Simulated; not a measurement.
# Amorphous Si30N40

It comes from a melt-quench run on a machine-learned potential (CHGNet), relaxed afterwards by DFT. N atoms were pushed apart under 1.9 Å during the dynamics, to hinder bonds among them. The hot cell started wider than the set density and was brought back towards it in steps. It is the lowest in DFT energy of 2 quenches. It is a model cell: composition and starting density were chosen by hand, and all elements were melted together. No dispersion term was used.

Methods: PBE, scalar-relativistic without spin-orbit coupling; r2SCAN, scalar-relativistic without spin-orbit coupling. Geometry, pressure, stress and energy are those of the PBE run. Its sampling: a 2×2×2 Γ-centred mesh; Fermi-Dirac width 0.02 eV; no spin polarisation. Other functionals are single points at the zone centre (r2SCAN at 500 eV), free to take moments where seeds were set. At PBE the levels at the filled edge of the gap are localised (band-tail or defect states), and the nearest spread-out levels lie 2.8 eV apart at the zone centre.

| Property | Result |
|---|---|
| Number of atoms in the cell | 70 |
| Density (volume relaxed, without dispersion) | 3.07 g/cm³ |
| Volume per atom | 10.83 Å³ |
| Pressure on a 2×2×2 Γ-centred mesh | 0.11 GPa |
| Largest force and stress component on that mesh (the relaxation ran on the zone centre alone) | 0.19 eV/Å and 0.1 GPa |
| Energy relative to beta Si3N4 (lowest mix at this level among the phases computed, not always the ambient ones) | 0.324 eV/atom |
| Level gap on a 2×2×2 Γ-centred mesh (PBE) | 2.23 eV |
| Level gap at the zone centre (PBE) | 2.23 eV |
| Level gap at the zone centre (r2SCAN) | 2.68 eV |

Neighbours within Si-Si 2.60 Å, Si-N 2.10 Å, N-N 1.70 Å count as bonded. Two cations that share two anions don't count as bonded, nor two that share one unless they lie closer than Si-Si 2.38 Å.

```
Property                                                           Value
---------------------------------  -------------------------------------
Mean coordination of Si by anions                       4.00 (30 with 4)
Mean coordination of N              3.00 (1 with 2, 38 with 3, 1 with 4)
Mean Si-N bond                     1.765 Å (spread 0.053 Å, 120 counted)
Bond angle at Si                               mean 109.3°, spread 11.1°
```

Its density started from a set value of 3.08 g/cm³. The simulated quench (nominally 300 K/ps over its main leg) is rapid and tends to freeze in more defects than a deposited or slowly cooled glass has. Values belong to this one cell and scatter from quench to quench. Volume and shape were free in the relaxation. On a 2×2×2 Γ-centred mesh force components of up to 0.19 eV/Å stay, since the relaxation ran on the zone centre alone.
